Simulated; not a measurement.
Starting structure for the (110) surface of zinc-blende GaN (a metastable polymorph) in its 1x1 cell (cut with top plane Ga + N, bottom plane Ga + N), outermost plane spacing 1.61 Å in the ideal cut.

```
CELL_PARAMETERS angstrom
      3.21632     0.00000     0.00000
      0.00000     4.54857     0.00000
      0.00000     0.00000    27.50000
ATOMIC_POSITIONS crystal
  Ga 0.50000 0.50000 0.29533
  N  0.00000 0.75000 0.29533
  Ga 0.00000 0.00000 0.35380
  N  0.50000 0.25000 0.35380
  Ga 0.50000 0.50000 0.41228
  N  0.00000 0.75000 0.41228
  Ga 0.00000 0.00000 0.47076
  N  0.50000 0.25000 0.47076
  Ga 0.50000 0.50000 0.52924
  N  0.00000 0.75000 0.52924
  Ga 0.00000 0.00000 0.58772
  N  0.50000 0.25000 0.58772
  Ga 0.50000 0.50000 0.64620
  N  0.00000 0.75000 0.64620
  Ga 0.00000 0.00000 0.70468
  N  0.50000 0.25000 0.70468
```

Calculation: PBE (plane waves to 420 eV, PAW).

Set-up: 16 atoms, Ga8N8, 11.3 Å thick at the start; mesh 8x6x1; 0.025 eV smearing; dipole correction on; all atoms relaxed; symmetry of the start imposed; no spin, no spin-orbit, no U.

Which atoms move most when this structure relaxes, how far, and what energy is gained?

the energy falls by 0.92 eV. Moves over a fifth of the largest (Å, atoms counted from 1):

```
atom    Δx    Δy     Δz
----  ----  ----  -----
Ga1   0.00  0.20   0.21
Ga15  0.00  0.20  -0.21
```

Path of the relaxation:

| step | E − E_final (eV) |
|---|---|
| 1 | 0.918 |
| 2 | 0.182 |
| 3 | 0.020 |
| 4 | 0.001 |
| 5 | 0.000 |
| 6 | 0.000 |
